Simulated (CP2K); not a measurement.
## Relaxation of the atoms of BaAlGe (P-6m2, 3 atoms in the cell) at several settings

```xyz
3
Lattice="4.3526 0.0000 0.0000 -2.1763 3.7695 0.0000 0.0000 0.0000 5.2278" Properties=species:S:1:pos:R:3 pbc="T T T"
Ba     0.0000     0.0000     0.0000
Al     2.1763     1.2565     2.6139
Ge     0.0000     2.5130     2.6139
```

Base: LDA (Pade form), GPW, DZVP-MOLOPT-SR-GTH basis, GTH-PADE potentials (GTH_POTENTIALS) in CP2K. Its settings: CUTOFF = 500 Ry; REL_CUTOFF = 50 Ry; SMEAR/METHOD = FERMI_DIRAC; ELECTRONIC_TEMPERATURE = 1160.45 K; KPOINTS/SCHEME = MONKHORST-PACK 10 10 8; GAMMA_CENTERED = T; XC_FUNCTIONAL = PADE; Ba/BASIS_SET = DZVP-MOLOPT-SR-GTH-q10; Ba/POTENTIAL = GTH-PADE-q10; Al/BASIS_SET = DZVP-MOLOPT-SR-GTH-q3; Al/POTENTIAL = GTH-PADE-q3; Ge/BASIS_SET = DZVP-MOLOPT-SR-GTH-q4; Ge/POTENTIAL = GTH-PADE-q4; METHOD = GPW; EPS_DEFAULT = 1e-11; NGRIDS = 5; SCF_GUESS = ATOMIC; EPS_SCF = 1e-06; MAX_SCF = 100; ADDED_MOS = 4. Starting volume 28.59 Å³ per atom.

Each line gives the change from the base single point and the result:

- atoms moved at random; EPS_SCF: 1e-06 → 1e-07; EXTRAPOLATION: default → USE_GUESS; MAX_FORCE: default → 0.0019 hartree/bohr; RMS_FORCE: default → 0.0013 hartree/bohr: pressure -2.70 GPa; largest force (vector length) 0.002 eV/Å; relaxation steps 8; free energy against the base single point 0.0 meV/atom.
- atoms moved at random; EPS_SCF: 1e-06 → 0.001; EXTRAPOLATION: default → USE_GUESS; MAX_FORCE: default → 0.00058 hartree/bohr; RMS_FORCE: default → 0.00039 hartree/bohr: pressure -2.70 GPa; largest force (vector length) 0.002 eV/Å; relaxation steps 8; free energy against the base single point -6.2 meV/atom. This offset comes from stopping the SCF cycle early at the loose EPS_SCF, not from a better structure: both runs end at practically the same atomic positions.

The starting cell comes from a database of computed structures (which also holds hypothetical and non-ambient phases and stackings), without a prior relaxation at this level. Values carry the incompleteness of an atom-centred basis.

Left out of this page: 1 run of the series outside the window shown, repeating another row's setting, or not comparable.
